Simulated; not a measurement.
Input for (MgSe)6/(LiBr)6 rock salt (001) superlattice on BaO:

Input:
```yaml
crystal:
  lattice:
    - [3.941202294, 0.0, 0.0]
    - [0.0, 3.941202294, 0.0]
    - [0.0, 0.0, 32.428897601]
  atoms:
    - { symbol: Mg, position: [0.0, 0.0, 0.0] }
    - { symbol: Se, position: [0.5, 0.5, 0.0] }
    - { symbol: Mg, position: [0.5, 0.5, 0.0833333] }
    - { symbol: Se, position: [0.0, 0.0, 0.0833333] }
    - { symbol: Mg, position: [0.0, 0.0, 0.1666667] }
    - { symbol: Se, position: [0.5, 0.5, 0.1666667] }
    - { symbol: Mg, position: [0.5, 0.5, 0.25] }
    - { symbol: Se, position: [0.0, 0.0, 0.25] }
    - { symbol: Mg, position: [0.0, 0.0, 0.3333333] }
    - { symbol: Se, position: [0.5, 0.5, 0.3333333] }
    - { symbol: Mg, position: [0.5, 0.5, 0.4166667] }
    - { symbol: Se, position: [0.0, 0.0, 0.4166667] }
    - { symbol: Li, position: [0.0, 0.0, 0.5] }
    - { symbol: Br, position: [0.5, 0.5, 0.5] }
    - { symbol: Li, position: [0.5, 0.5, 0.5833333] }
    - { symbol: Br, position: [0.0, 0.0, 0.5833333] }
    - { symbol: Li, position: [0.0, 0.0, 0.6666667] }
    - { symbol: Br, position: [0.5, 0.5, 0.6666667] }
    - { symbol: Li, position: [0.5, 0.5, 0.75] }
    - { symbol: Br, position: [0.0, 0.0, 0.75] }
    - { symbol: Li, position: [0.0, 0.0, 0.8333333] }
    - { symbol: Br, position: [0.5, 0.5, 0.8333333] }
    - { symbol: Li, position: [0.5, 0.5, 0.9166667] }
    - { symbol: Br, position: [0.0, 0.0, 0.9166667] }
basis:
  ecutwfc: 420
  ecutrho_ratio: 4
  xc_grid: 2
kpoints:
  mp_grid: { grid: [6, 6, 1] }
hamiltonian:
  xc: pbe
  dispersion: none
  pseudopotentials: { kind: paw }
scf:
  n_extra_bands: 17
  occupations: { method: fermi_dirac, width: 0.01 }
output:
  forces: true
  stress: true
  eigenstates:
    kpoints:
      - [0, 0, 0]
      - [0, 0, 0.5]
      - [0.5, 0.5, 0]
      - [0.5, 0, 0]
      - [0, 0.5, 0]
    e_range: [-4.0, 6.0]
    localisation: true
relax:
  f_tol: 0.02
  max_steps: 60
  cell: { fix: [a, b, angles], stress_tol: 0.08 }
```

The numbers are results of PBE (plane waves to 420 eV, PAW), not measurements. No spin–orbit coupling. Its k-point mesh 6×6×1, Fermi–Dirac width 0.01 eV.

Task: Write the closing report of this run, without the band table and long remarks, to eight decimals at most.

Result: 
```
SCF converged after 6 iterations
Free energy (F): -62317.737683 eV
Harris-Foulkes:  -62317.737683 eV  (|F-HF|=3.49e-10)
Internal energy: -62317.737683 eV  (E = F + TS)
E sigma→0 (E₀):  -62317.737683 eV
Fermi energy:    6.264489 eV
--- Per-component energies (eV) ---
  E_band       = -5091.547046
  E_kinetic    = 2107.567759
  E_local      = -101429.624774  (includes V_loc(G=0)·N_el)
  E_nonlocal   = -2785.758529
  E_hartree    = 48774.509582
  E_xc         = -2460.405243
  E_vxc        = -1530.973094  (∫ρ·V_xc dr)
  E_paw        = -26828.313095  (= ΣΔE_a)
  E_vpaw       = 998.222161  (= ΣTr[D̂ρ^β])
  E_aug_tail   = -0.003349  (compensation charges beyond the density's cutoff)
  E_ewald      = 20304.289966
  E_smearing   = 0.000000  (= −TS)
  E_closure    = 0.000000  (closes the sum)
  Σ components = -62317.737683   (vs F -62317.737683, Δ=0.00e0)
--- Forces (eV/Å), atoms counted from 1 ---
  atom   1  Mg     0.00000000    0.00000000     0.00963099
  atom   2  Se     0.00000000     0.00000000     0.00286647
  atom   3  Mg     0.00000000     0.00000000    -0.00195395
  atom   4  Se    0.00000000     0.00000000    -0.00212971
  atom   5  Mg     0.00000000     0.00000000     0.00040928
  atom   6  Se     0.00000000     0.00000000     0.00028039
  atom   7  Mg     0.00000000     0.00000000    -0.00040928
  atom   8  Se     0.00000000     0.00000000    -0.00028039
  atom   9  Mg    0.00000000     0.00000000     0.00195395
  atom  10  Se     0.00000000     0.00000000     0.00212971
  atom  11  Mg     0.00000000     0.00000000    -0.00963099
  atom  12  Se     0.00000000     0.00000000    -0.00286647
  atom  13  Li     0.00000000     0.00000000     0.01038546
  atom  14  Br     0.00000000     0.00000000     0.00806441
  atom  15  Li     0.00000000     0.00000000    -0.01160221
  atom  16  Br     0.00000000     0.00000000    -0.00213359
  atom  17  Li    0.00000000     0.00000000     0.00115959
  atom  18  Br     0.00000000     0.00000000     0.00397231
  atom  19  Li    0.00000000     0.00000000    -0.00115959
  atom  20  Br     0.00000000     0.00000000    -0.00397231
  atom  21  Li     0.00000000     0.00000000     0.01160221
  atom  22  Br     0.00000000     0.00000000     0.00213359
  atom  23  Li     0.00000000     0.00000000    -0.01038546
  atom  24  Br     0.00000000     0.00000000    -0.00806441
  max |Σ_I F_I| component: 1.51e-28 eV/Å
--- Stress (GPa, compression-positive) ---
       -1.083964       0.000000       0.000000
        0.000000      -1.083964       0.000000
        0.000000       0.000000       0.008804
  P = ⅓ Tr σ = -0.7197 GPa (-7.197 kbar)
--- Relaxed structure (4 steps of the walk, 4 accepted, 1 SCFs on fresh bases) ---
  F+E_penalty+E_count = -62317.73768273 eV   max|allowed force component| = 1.160e-2 eV/Å   (the final SCF, on the basis selected at the relaxed cell)
  cell:  # Å, volume = 510.7765 Å³
    - [3.94120229, 0.0, 0.0]
    - [0.0, 3.94120229, 0.0]
    - [0.0, 0.0, 32.88315242]
  atoms:
    - { symbol: Mg, position: [0.0, 0.0, 0.00219470] }
    - { symbol: Se, position: [0.5, 0.5, -0.00011077] }
    - { symbol: Mg, position: [0.5, 0.5, 0.08277689] }
    - { symbol: Se, position: [0.0, 0.0, 0.08401777] }
    - { symbol: Mg, position: [0.0, 0.0, 0.16719986] }
    - { symbol: Se, position: [0.5, 0.5, 0.16651450] }
    - { symbol: Mg, position: [0.5, 0.5, 0.24946681] }
    - { symbol: Se, position: [0.0, 0.0, 0.25015217] }
    - { symbol: Mg, position: [0.0, 0.0, 0.33388978] }
    - { symbol: Se, position: [0.5, 0.5, 0.33264889] }
    - { symbol: Mg, position: [0.5, 0.5, 0.41447197] }
    - { symbol: Se, position: [0.0, 0.0, 0.41677744] }
    - { symbol: Li, position: [0.0, 0.0, 0.49725684] }
    - { symbol: Br, position: [0.5, 0.5, 0.50048444] }
    - { symbol: Li, position: [0.5, 0.5, 0.58512970] }
    - { symbol: Br, position: [0.0, 0.0, 0.58356411] }
    - { symbol: Li, position: [0.0, 0.0, 0.66617704] }
    - { symbol: Br, position: [0.5, 0.5, 0.66695879] }
    - { symbol: Li, position: [0.5, 0.5, 0.75048963] }
    - { symbol: Br, position: [0.0, 0.0, 0.74970788] }
    - { symbol: Li, position: [0.0, 0.0, 0.83153697] }
    - { symbol: Br, position: [0.5, 0.5, 0.83310256] }
    - { symbol: Li, position: [0.5, 0.5, 0.91940982] }
    - { symbol: Br, position: [0.0, 0.0, 0.91618222] }
```

Cost: around 3 core-minutes (rough).
